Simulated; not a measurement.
Base system: Sr in the fcc (Cu type) structure (space group Fm-3m, No. 225).

```yaml
crystal:
  lattice:
    - [0.00000, 3.01446, 3.01446]
    - [3.01446, 0.00000, 3.01446]
    - [3.01446, 3.01446, 0.00000]
  atoms:
    - { symbol: Sr, position: [0.00000, 0.00000, 0.00000] }
```

Cartesian axes are those of the cell as printed.

Level of theory: PBE/PAW, no SOC.

Strains are applied to the cell and any free atomic positions relax; under biaxial strain the out-of-plane vector relaxes too.

One change was made to it. Results:

```json
[
 {"quantity": "energy relative to the base (free energy F)", "base": "0 meV/atom", "after": "+0.3 meV/atom"},
 {"quantity": "shortest interatomic distance", "base": "4.263 Å", "after": "4.255 Å"},
 {"quantity": "pressure (mean of the normal stresses, compression positive)", "base": "0.0 GPa", "after": "-0.1 GPa"}
]
```

**Question.** Which change produced these results?
(A) biaxial strain +3.00 %, plane normal [001], relaxed out of plane
(B) biaxial strain +2.50 %, plane normal [001], relaxed out of plane
(C) biaxial strain +1.00 %, plane normal [001], relaxed out of plane

**Answer.** C, biaxial strain +1.00 %, plane normal [001], relaxed out of plane. For comparison, the energy relative to the base in the other runs: biaxial strain +3.00 %, plane normal [001], relaxed out of plane gives +2.4 meV/atom; biaxial strain +2.50 %, plane normal [001], relaxed out of plane gives +1.8 meV/atom.

Stability against distortions was not tested.
